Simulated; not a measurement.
Base system: ZrO2 (space group P4_2/nmc, No. 137; a = 3.584 Å, c = 5.177 Å). Axes: x, y, z lie along a, b, c of the conventional cell.

The change: biaxial strain −2.33 %, plane normal [001], relaxed out of plane (Cartesian); in-plane vectors clamped, the third vector and the atoms free.

Levels (PAW): PBEsol (420 eV, no spin-orbit coupling); r2SCAN (500 eV, no SOC); HSE06 (420 eV, without spin-orbit coupling).

One geometry, relaxed with PBEsol, under each level:

| level | band gap | lowest conduction level above the VBM at special points | pressure |
|---|---|---|---|
| PBEsol | 4.14 eV | Γ 4.14 eV; X 4.57 eV; R 4.60 eV; Z 4.69 eV | 9.48 GPa |
| r2SCAN | ___ | ___ | ___ |
| HSE06 | 5.87 eV | Γ 5.87 eV; X 6.31 eV; R 6.35 eV | – |

Question: Give the withheld r2SCAN results.

Answer: 
- r2SCAN, band gap: 4.76 eV
- r2SCAN, lowest conduction level above the VBM at special points: Γ 4.76 eV; X 5.16 eV; R 5.18 eV; Z 5.30 eV
- r2SCAN, pressure: 13.71 GPa

Single points use the geometry relaxed with PBEsol. Their cutoffs differ, which shifts pressures a little. The hybrid gap comes from the SCF mesh plus the semilocal run's edge points and a few special points and is an upper bound. No phonon test of stability was made. This is not the structure that ZrO2 has at room temperature and ambient pressure.
